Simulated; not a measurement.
Step 3 of the relaxation of Ge interstitial started as a split pair with Ge in germanium, charge 0: positions (Å) and forces (eV/Å). These are PBE, PAW (plane waves to 420 eV) values and carry that method's errors. 2×2×2 shifted k-points, no spin polarisation. The relaxation began from host sites, with small random moves. Other starts of this defect can end lower.

```
65
Lattice="11.5200 0.0000 0.0000 0.0000 11.5200 0.0000 0.0000 0.0000 11.5200" Properties=species:S:1:pos:R:3:forces:R:3 pbc="T T T"
Ge    -0.0225     2.9169     2.9219   -0.1509    0.1920    0.2361
Ge     1.5482     1.5540     1.6697    0.5944    0.5743    1.1639
Ge     1.4465     4.3349     4.3303   -0.0255    0.0544    0.0802
Ge     2.9145    -0.0182     2.9198    0.1950   -0.1404    0.2325
Ge     2.9104     2.9152     0.0461    0.1044    0.0860    0.1173
Ge     4.3398     1.4469     4.3263    0.0294   -0.0307    0.0851
Ge     4.3423     4.3447     1.4390    0.0764    0.0795    0.0312
Ge     0.0006     0.0011     5.7529   -0.0040    0.0005    0.0465
Ge     0.0219     2.9157     8.6248    0.0634    0.0266   -0.0568
Ge     1.4354     1.4405     7.1986    0.0215    0.0212   -0.0128
Ge     1.4551     4.3222    10.0980    0.0253    0.0090   -0.0056
Ge     2.9004     0.0242     8.6305    0.0089    0.0176   -0.0127
Ge     2.8828     2.8793     5.7602    0.0063    0.0074   -0.0003
Ge     4.3162     1.4510    10.1018    0.0111    0.0347    0.0007
Ge     4.3262     4.3224     7.2011   -0.0253   -0.0318    0.0050
Ge    -0.0022     5.7612    -0.0078    0.0039    0.0067    0.0248
Ge     0.0214     8.6190     2.9085    0.1229   -0.1982    0.2565
Ge     1.4366     7.1888     1.4444    0.0331    0.0097   -0.0224
Ge     1.4514    10.0749     4.3363   -0.0058   -0.0219    0.0148
Ge     2.8923     5.7649     2.8835   -0.0093   -0.0066    0.0104
Ge     2.8920     8.6287     0.0175    0.0212   -0.0221    0.0824
Ge     4.3167     7.1996     4.3322    0.0007    0.0053   -0.0454
Ge     4.3340    10.0822     1.4442   -0.0216   -0.0385   -0.0004
Ge     0.0039     5.7653     5.7677   -0.0090   -0.0046   -0.0322
Ge    -0.0211     8.6158     8.6329   -0.0141    0.0038   -0.0353
Ge     1.4495     7.1953     7.2055   -0.0385   -0.0501   -0.0368
Ge     1.4904    10.0292    10.0246    0.0486   -0.0081    0.0114
Ge     2.8839     5.7550     8.6387    0.0103    0.0060    0.0187
Ge     2.8895     8.6303     5.7686   -0.0178    0.0166    0.0349
Ge     4.3245     7.1956    10.0750    0.0219    0.0165   -0.0067
Ge     4.3241    10.0761     7.1994    0.0672    0.0431   -0.0262
Ge     5.7621    -0.0009    -0.0030   -0.0065    0.0035   -0.0134
Ge     5.7649     2.8929     2.8781    0.0071   -0.0010    0.0084
Ge     7.1914     1.4386     1.4391    0.0155    0.0227    0.0190
Ge     7.1988     4.3204     4.3245    0.0156    0.0052   -0.0293
Ge     8.6148     0.0170     2.9081   -0.1388    0.0407    0.1826
Ge     8.6309     2.8942     0.0177   -0.0021   -0.0116    0.0055
Ge    10.0709     1.4466     4.3329   -0.0031    0.0022    0.0189
Ge    10.0783     4.3328     1.4413    0.0117    0.0001    0.0066
Ge     5.7647     0.0024     5.7659   -0.0155   -0.0164   -0.0183
Ge     5.7546     2.8765     8.6419    0.0080    0.0394    0.0202
Ge     7.1943     1.4528     7.1973   -0.0398   -0.0484   -0.0126
Ge     7.1962     4.3268    10.0745   -0.0082    0.0054    0.0018
Ge     8.6184    -0.0143     8.6268    0.0486    0.0238    0.0287
Ge     8.6299     2.8902     5.7605   -0.0090   -0.0094    0.0288
Ge    10.0563     1.5001    10.0245   -0.2696    0.0593   -0.0293
Ge    10.0692     4.3274     7.1913    0.0506    0.0747   -0.0137
Ge     5.7585     5.7623     0.0073    0.0226   -0.0065   -0.0154
Ge     5.7556     8.6234     2.8859   -0.0064    0.0394    0.0202
Ge     7.1772     7.1788     1.4415   -0.1064   -0.1082    0.0234
Ge     7.1890    10.0731     4.3279   -0.0253    0.0441    0.0422
Ge     8.6284     5.7581     2.8804    0.0119    0.0054    0.0423
Ge     8.5982     8.6003     0.0387   -0.0795   -0.0989    0.0786
Ge    10.0785     7.1905     4.3247    0.0291   -0.0326    0.0567
Ge     9.9862     9.9707     1.6156   -0.7569   -0.6061    1.6512
Ge     5.7596     5.7602     5.7563    0.0205    0.0030    0.0552
Ge     5.7648     8.6424     8.6370   -0.0191   -0.0044    0.0315
Ge     7.1976     7.2002     7.2008    0.0003   -0.0021   -0.0127
Ge     7.2038    10.0721    10.0935   -0.0205   -0.0439    0.0022
Ge     8.6405     5.7660     8.6341   -0.0261   -0.0294    0.0197
Ge     8.6406     8.6382     5.7611    0.0226    0.0188   -0.0027
Ge    10.0656     7.2007    10.0919   -0.0441   -0.0150    0.0325
Ge    10.0852    10.0832     7.2006   -0.0349   -0.0190   -0.0269
Ge    -0.8510    -0.8370    -0.3991    0.0265   -0.0381   -2.3348
Ge     0.8385     0.8562    -0.3679    0.1771    0.0454   -2.0256
```

The cell's energy here lies 0.80 eV above the relaxed end, reached after 8 steps.
